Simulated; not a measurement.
## AlRu, response to strain

Start from AlRu in the CsCl type structure (space group Pm-3m, No. 221; a = 3.005 Å; relaxed with 0.1 eV smearing). Axes: x, y, z lie along the cube axes.

Strains are applied to the cell and any free atomic positions relax; under biaxial strain the out-of-plane vector relaxes too.

The values are results of PBE/PAW, no SOC, not measurements.

Candidates:
(a) biaxial strain −1.25 %, plane normal [111], relaxed out of plane
(b) biaxial strain +1.67 %, plane normal [111], relaxed out of plane
(c) biaxial strain +2.08 %, plane normal [111], relaxed out of plane
(d) biaxial strain +0.42 %, plane normal [111], relaxed out of plane

Notes on the quantities. energy relative to the base: free energy F.

Order them by energy relative to the base, lowest first.

(d) biaxial strain +0.42 %, plane normal [111], relaxed out of plane (+0.6 meV/atom), (a) biaxial strain −1.25 %, plane normal [111], relaxed out of plane (+5.6 meV/atom), (b) biaxial strain +1.67 %, plane normal [111], relaxed out of plane (+9.4 meV/atom), (c) biaxial strain +2.08 %, plane normal [111], relaxed out of plane (+14 meV/atom)

Whether these cells are dynamically stable was not tested. The final runs are not spin-polarised.
